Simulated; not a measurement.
# Alloy series in CdS

Start from CdS in the wurtzite structure (space group P6_3mc, No. 186).

CdS is taken in the hexagonal space group P6₃mc (No. 186), the wurtzite structure, Pearson symbol hP4. Cell: a = b = 4.196 Å, c = 6.830 Å, α = β = 90.00°, γ = 120.00°. Cd on 2b is coordinated by 4 S at 2.565–2.571 Å (tetrahedral). S on 2b is surrounded by 4 Cd at 2.565–2.571 Å (tetrahedral). (Neighbours: up to the widest gap in distance over summed covalent radii, below 1.35, at either atom; cation-cation and far metal-metal contacts left out.)

The other end (x = 1) is ZnS in the wurtzite structure (space group P6_3mc, No. 186): 20.18 Å³/atom, gap 2.08 eV.

Zn replaces a fraction x of Cd; each row is one arrangement (x, atoms in the cell, starting space group or random), fully relaxed.

The values are results of PBE, scalar-relativistic without spin-orbit coupling, not measurements.

Notes on the quantities. bowing parameter b of this ordering: Eg = [1−x] Eg[0] + x Eg[1] − b x [1−x].

```csv
variant,mixing energy,bowing parameter b of this ordering
"x(Zn) = 0.333, 12 atoms, R3",?,0.7 eV
"x(Zn) = 0.333, 12 atoms, Cm",+21 meV/atom,0.8 eV
"x(Zn) = 0.5, 12 atoms, Cm (arrangement B)",+23 meV/atom,0.8 eV
"x(Zn) = 0.5, 12 atoms, Cm (arrangement A)",+21 meV/atom,0.8 eV
"x(Zn) = 0.667, 12 atoms, Cm",+23 meV/atom,1.0 eV
"x(Zn) = 0.75, 8 atoms, P3m1",+23 meV/atom,1.7 eV
"x(Zn) = 0.833, 12 atoms, R3",+9 meV/atom,0.6 eV
```

**Question.** Fill in the withheld entries from the trend.

**Answer.** 
- x(Zn) = 0.333, 12 atoms, R3, mixing energy: +18 meV/atom

These are small ordered cells, not random alloys; other orderings at the same x differ. Stability against distortions was not tested.
